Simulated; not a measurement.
## Effect of tensor shear ε_xy = −1.73 % on SrVO3

Base system: SrVO$_{3}$ in the cubic perovskite structure (space group Pm-3m, No. 221; a = 3.842 Å; ferromagnetic). Axes: x, y, z lie along the cube axes.

Now apply this change: a pure shear with ε_xy = ε_yx = -0.0173; the atoms relax in the strained cell.

Computed with r2SCAN, no SOC, earlier PAW set. k-mesh 12×12×12 (Γ-centred); smearing 0.05 eV (Fermi–Dirac).

The volume per atom is still 11.34 Å³ and the space group goes from Pm-3m (No. 221) to Cmmm (No. 65). The shortest interatomic distance stays 1.921 Å and the energy grows by 5.4 meV/atom. The band gap is still zero and the magnetic state remains ferromagnetic. The largest site moment remains 0.82 μB and the stress (xx, yy, zz, yz, xz, xy; compression positive) is (0.1, 0.1, 0.1, 0.0, 0.0, 4.4) GPa (rough).

Final structure:

```xyz
5
Lattice="3.8417 -0.0665 0.0000 -0.0665 3.8417 0.0000 0.0000 0.0000 3.8417" Properties=species:S:1:pos:R:3 pbc="T T T"
Sr     0.0000     0.0000     0.0000
V      1.8876     1.8876     1.9209
O     -0.0332     1.9209     1.9209
O      1.8876     1.8876     0.0000
O      1.9209    -0.0332     1.9209
```

The ferromagnetic order is that of the r2SCAN calculation: real SrVO3 is a paramagnetic metal without ordered moments. Other magnetic orders were not ruled out. Without a gap, meshes like the base's 12×12×12 leave anisotropic stresses uncertain by several tenths of a GPa, and small strain energies with them. Whether these cells are dynamically stable was not tested. No Hubbard U is applied, and correlation can decide whether such a compound is a metal.
